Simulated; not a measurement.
CsPbCl3, pressure series

The parent structure is CsPbCl3 in the cubic perovskite structure (space group Pm-3m, No. 221; a = 5.736 Å).

Cell and atoms are relaxed at each pressure.

Computed with PBE/PAW, without spin-orbit coupling.

| pressure (GPa) | volume per atom (Å³/atom) |
|---|---|
| -2 | 42.598 |
| -1 | 39.735 |
| 0 | 37.737 |
| 7 | ? |
| 15 | 27.274 |
| 30 | 23.575 |
| 50 | 20.781 |
| 75 | 18.560 |
| 100 | 17.094 |

Q: Fit the third-order Birch–Murnaghan form P(V) = (3B₀/2)[(V₀/V)^(7/3) − (V₀/V)^(5/3)]·[1 + (3/4)(B₀′ − 4)((V₀/V)^(2/3) − 1)] (squares taken in P) to the rows shown and predict the withheld row.

A: Least squares on the printed values gives V₀ = 37.853 Å³/atom, B₀ = 23.5 GPa, B₀′ = 4.2; this predicts 31.069 Å³/atom, and the run gives 30.864 Å³/atom, 0.205 lower.

A case with no gap was solved on a k-mesh chosen for an insulator, which is coarse for it. Load acts through the strain it causes; cell and atoms are relaxed under it. Whether these cells are dynamically stable was not tested. No other phases were tried under pressure. All final runs are without spin polarisation. Many cubic perovskites are stable only at high temperature; tilts and polar distortions were not tested. This is not the structure that CsPbCl3 has at room temperature and ambient pressure.
